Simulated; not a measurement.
Consider AlN in the wurtzite structure (space group P6_3mc, No. 186; a = 3.114 Å, c = 4.984 Å).

Method: Kohn–Sham DFT with the PBEsol functional, run with PAW and 420 eV plane waves, no SOC.

Carriers are added at fixed cell with a uniform background, and the atoms are relaxed within that cell, so gap changes include the atoms' shifts; the Fermi–Dirac width is that of 300 K.

One change was made to it. Results:

```csv
quantity,base,after
Fermi level relative to the doped band's edge (positive inside the band; to 0.05 eV),–,+0.40 eV
gap between the host's bands,4.09 eV,4.25 eV
gap character,direct at Γ,direct at Γ
```

**Question.** Name the change that was made.
A) electrons 2.0×10^22 cm⁻³
B) holes 1.0×10^22 cm⁻³
C) holes 7.0×10^21 cm⁻³

**Answer.** C, holes 7.0×10^21 cm⁻³. For comparison, the gap between the host's bands in the other runs: electrons 2.0×10^22 cm⁻³ gives 4.03 eV; holes 1.0×10^22 cm⁻³ gives 4.32 eV.

Carriers are added with a uniform compensating background; total energy and stress of such cells depend on the potential's zero and are not compared; many-body gap narrowing is missing at this level. All runs were non-spin-polarised: magnetism, which heavy hole doping can bring to the N 2p bands, was not tested, nor was stability against distortions.
